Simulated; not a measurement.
## ZrSe2, alloy series

The reference is ZrSe2 in the CdI2 type structure (space group P-3m1, No. 164; a = 3.7351 Å, c = 6.0315 Å; layered, stacked along the Cartesian z axis).

The other end (x = 1) is ZrGe$_{2}$ (space group P-3m1, No. 164; a hypothetical phase, not in the database extracts checked): 19.78 Å³/atom, gap zero; this end may not be an ambient phase.

Ge replaces a fraction x of Se; each row is one arrangement (x, atoms in the cell, starting space group or random), fully relaxed.

Calculations: PBE-D3(BJ), no spin-orbit coupling.

Notes on the quantities. deviation of the volume from the linear: Vegard-type) interpolation; mixing energy: to 0.01 eV only: unlike meshes or grids; against an end that may be hypothetical.

| variant | deviation of the volume from the linear | mixing energy | shortest interatomic distance | density |
|---|---|---|---|---|
| base | – | – | 2.684 Å | 5.68 g/cm³ |
| x(Ge) = 0.25, 12 atoms, P2_1/m | -1.3 % | +0.13 eV/atom | 2.666 Å | 5.96 g/cm³ |
| x(Ge) = 0.625, 12 atoms, Cm (arrangement A) | -4.6 % | -0.12 eV/atom | 2.512 Å | 6.52 g/cm³ |
| x(Ge) = 0.625, 12 atoms, Cm (arrangement B) | -6.8 % | -0.11 eV/atom | 2.537 Å | 6.67 g/cm³ |

Each cell is one ordered arrangement of few atoms, which overstates ordering effects compared with a random alloy. Stability against distortions was not tested. The final runs are not spin-polarised. Zr2GeSe3 and ZrGe2 have a high density of states at the Fermi level and may be magnetic at this level. Gaps under 0.05 eV, about the width of the smearing, are given as zero. The D3 term's C6 switches between coordination references near this geometry, which can add small steps to energies. The zero or small gap of ZrSe2 can change with the level of theory.
